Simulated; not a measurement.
A structure of zinc blende AlN, (111) cell, strained to BP (AlN held in this type, which need not be the stable form; held in plane at the lattice of BP) off equilibrium:

```yaml
crystal:
  lattice:
    - [3.21621, 0.00000, 0.00000]
    - [-1.60811, 2.78532, 0.00000]
    - [0.00000, 0.00000, 7.43659]
  atoms:
    - { symbol: Al, position: [0.00000, 0.00000, 0.00000] }
    - { symbol: N, position: [0.00000, 0.00000, 0.25000] }
    - { symbol: Al, position: [0.33333, 0.66667, 0.33333] }
    - { symbol: N, position: [0.33333, 0.66667, 0.58333] }
    - { symbol: Al, position: [0.66667, 0.33333, 0.66667] }
    - { symbol: N, position: [0.66667, 0.33333, 0.91667] }
```

Computed with PBE (plane waves to 420 eV, PAW). Scalar-relativistic, without spin–orbit coupling. Its k-point mesh 12×12×4, Fermi–Dirac width 0.01 eV.

**Question.** What forces act on the atoms (eV/Å, in the order given), and what is the pressure?

**Answer.** 
```json
[
 {"atom": "Al1", "Fx": "0.000", "Fy": "0.000", "Fz": "-0.555"},
 {"atom": "N2", "Fx": "0.000", "Fy": "0.000", "Fz": "0.555"},
 {"atom": "Al3", "Fx": "0.000", "Fy": "0.000", "Fz": "-0.555"},
 {"atom": "N4", "Fx": "0.000", "Fy": "0.000", "Fz": "0.555"},
 {"atom": "Al5", "Fx": "0.000", "Fy": "0.000", "Fz": "-0.555"},
 {"atom": "N6", "Fx": "0.000", "Fy": "0.000", "Fz": "0.555"}
]
```

Pressure: -6.25 GPa.
